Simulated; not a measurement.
This concerns the formation energy of Be2C (Fm-3m) from the elements. Reaction: C (graphite) + 2 Be (hcp) → Be2C (Fm-3m). Negative: the products are lower in energy. The value is per atom of the solid.

Be2C (Fm-3m), 3 atoms in the cell, k-point mesh 14×14×14 on the run's own vectors.
```
CELL_PARAMETERS angstrom
      0.00000     2.13721     2.13721
      2.13721     0.00000     2.13721
      2.13721     2.13721     0.00000
ATOMIC_POSITIONS crystal
  Be 0.25000 0.25000 0.25000
  Be 0.75000 0.75000 0.75000
  C  0.00000 0.00000 0.00000
```

C (graphite, P6₃/mmc), 4 atoms in the cell, k-point mesh 18×18×6 on the run's own vectors. Conventional cell: a = b = 2.4650 Å, c = 6.7419 Å, α = β = 90.00°, γ = 120.00°.

Be (hcp, P6₃/mmc), 2 atoms in the cell, k-point mesh 30×30×16 on the run's own vectors. Conventional cell: a = 2.216 Å, b = 2.216 Å, c = 3.496 Å, α = 90.00°, β = 90.00°, γ = 120.00°.

Plane-wave PAW calculations with the program, its default PAW set, cutoff 420 eV. The structures are at rest with PBE+D3(BJ); other levels are single points on them. HSE06 runs on coarser k-point meshes, mended by the PBE difference between the two meshes. Some cells are metallic or hold partly filled levels, where a hybrid on a coarse mesh is less sure. Neutral cells; Fermi-Dirac smearing of at most 0.10 eV in the solids, energies taken to zero width. The lattices are those relaxed with PBE+D3(BJ), so at other levels the solids can be strained, which adds to the spread. A dispersion term (D3(BJ), or D4 for r2SCAN) was computed beside these levels and is taken off wherever the name lacks it. No zero-point or thermal terms.

Task: What value does PBE give?

Result: -0.24 eV/atom, for C (graphite) + 2 Be (hcp) → Be2C (Fm-3m).

Task: List the value at the remaining levels and say how far they part.

Result: 
```
Functional  value (eV/atom)  less PBE
----------  ---------------  --------
HSE06                 -0.31     -0.07
```

The levels span 0.07 eV/atom, from HSE06 (-0.31) to PBE (-0.24).
